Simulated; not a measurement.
# CdI2 under a change: two layers a cell, second turned by 180° and not shifted, start P6_3/mmc

The reference is CdI2 in the CdI2 type structure (space group P-3m1, No. 164; a = 4.2465 Å, c = 6.8962 Å; layered, stacked along the Cartesian z axis).

The change: the layers are restacked (two layers a cell, second turned by 180° and not shifted, start P6_3/mmc; a/√3 is a third of the long diagonal of a hexagonal layer's cell, and shifts in brackets are in units of the in-plane vectors) and relaxed.

Computed with r2SCAN+rVV10/PAW, no SOC. k-mesh 9×9×3 (Γ-centred); smearing 0.05 eV (Fermi–Dirac), for the changed cell.

| quantity | base | changed | shift |
|---|---|---|---|
| density | 5.65 g/cm³ | 5.12 g/cm³ | -0.53 g/cm³ |
| shortest interatomic distance | 2.995 Å | 2.994 Å | -0.001 Å |
| energy relative to the base (σ→0) | 0 meV/atom | +27 meV/atom | +27 meV/atom |
| band gap | 2.76 eV | 2.64 eV | -0.12 eV |
| gap character (in this cell's own zone, which can be folded) | – | indirect, Γ–M (18 % along) → M | – |

Final structure:

```xyz
6
Lattice="4.2358 0.0000 0.0000 -2.1179 3.6683 0.0000 0.0000 0.0000 15.2985" Properties=species:S:1:pos:R:3 pbc="T T T"
I      0.0000     2.4455     5.9228
Cd     0.0000     0.0000     7.6492
I      2.1179     1.2228     9.3757
I      2.1179     1.2228    13.5720
Cd     0.0000     0.0000     0.0000
I      0.0000     2.4455     1.7265
```

Cost of the whole job for the changed cell (relaxation, final SCF and bands): roughly 4 core-minutes.

With I present, leaving out spin-orbit coupling can change the band edges. Whether these cells are dynamically stable was not tested. Labels are those of the standard path for the cell's own space group.
